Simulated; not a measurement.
Several settings converged on LuPt₃ (Pm-3m, 4 atoms in the cell)

```
LuPt3
1.0
    4.02556     0.00000     0.00000
    0.00000     4.02556     0.00000
    0.00000     0.00000     4.02556
Lu Pt
1 3
Direct
  0.00000   0.00000   0.00000
  0.00000   0.50000   0.50000
  0.50000   0.00000   0.50000
  0.50000   0.50000   0.00000
```

Base method: LDA (PW92), default PAW files made with PBE (plane waves).

Base settings: basis.ecutwfc = 420 eV; kpoints.mp_grid.grid = 8 8 8; hamiltonian.xc = lda; hamiltonian.pseudopotentials = {kind: paw} (the program's default PAW files); scf.occupations.method = fermi_dirac; scf.occupations.width = 0.1 eV.

Core times come from one kind of shared machine, to one figure; runs under 30 s give none.

**Zone-centre phonons against the cutoff**

In this ladder: phonons.method = dfpt.

The mesh stays at the base's, so the ladder's end is converged at best in this setting alone.

Frequencies are those of the unrelaxed cell, without the LO-TO term of polar crystals.

Only quantities that move along the ladder and can be compared are tabulated.

```csv
basis.ecutwfc,highest zone-centre frequency (cm⁻¹),lowest optical frequency (cm⁻¹),core time / last (rough)
210 eV,143.7,76.8,0.2
250 eV,170.8,105.7,0.3
295 eV,172.0,121.3,0.3
420 eV,164.9,118.0,0.6
630 eV,164.9,118.0,1
```

Coarsest basis.ecutwfc that holds the lowest optical frequency within 5 cm⁻¹ of the last step, with all finer ones: 295 eV, at about 0.3 of the last step's time; the step before is off by 12 cm⁻¹.

Coarsest basis.ecutwfc that holds the highest zone-centre frequency within 10 cm⁻¹ of the last step, with all finer ones: 250 eV, at about 0.3 of the last step's time; the step before is off by 21 cm⁻¹.

**Zone-centre phonons against the mesh**

In this ladder: phonons.method = dfpt.

Frequencies are those of the unrelaxed cell, without the LO-TO term of polar crystals.

Only quantities that move along the ladder and can be compared are tabulated.

| kpoints.mp_grid.grid | highest zone-centre frequency (cm⁻¹) | lowest optical frequency (cm⁻¹) | core time / last (rough) |
|---|---|---|---|
| 2 2 2 | 127.8 | 92.6 | – |
| 4 4 4 | 168.7 | 118.0 | 0.05 |
| 6 6 6 | 165.1 | 119.7 | 0.1 |
| 12 12 12 | 165.1 | 118.6 | 1 |

Coarsest kpoints.mp_grid.grid that holds the lowest optical frequency within 5 cm⁻¹ of the last step, with all finer ones: 4 4 4, at about 0.05 of the last step's time; the step before is off by 26 cm⁻¹.

Coarsest kpoints.mp_grid.grid that holds the highest zone-centre frequency within 1 cm⁻¹ of the last step, with all finer ones: 6 6 6, at about 0.1 of the last step's time; the step before is off by 3.6 cm⁻¹.

**The force threshold of a relaxation**

On LuPt₃ (P4mm, 4 atoms in the cell): one atom moved by 0.15 angstrom.

In this ladder: relax = atoms.

The mesh stays at the base's, so the ladder's end is converged at best in this setting alone.

Only quantities that move along the ladder and can be compared are tabulated.

```tsv
relax.f_tol	largest force left (eV/Å)	relaxation steps	core time / last (rough)
0.2 eV/Å	0.0086	4	0.7
0.05 eV/Å	0.0087	4	0.7
0.02 eV/Å	0.0087	4	0.7
0.001 eV/Å	0.0001	6	1
```

The three looser thresholds all stop after 4 steps, with the largest force already below 0.02 eV/Å; the threshold of 0.001 eV/Å takes 6 steps and leaves 0.0001 eV/Å.

On the base run: the starting cell comes from a database of computed structures (which also holds hypothetical and non-ambient phases and stackings), without a prior relaxation at this level. Its lattice was rescaled by up to half a per cent. Spin polarisation is off. In the base run, with a pressure of about -5 GPa the cell is away from its equilibrium volume at this level.

Keys are those of the program.
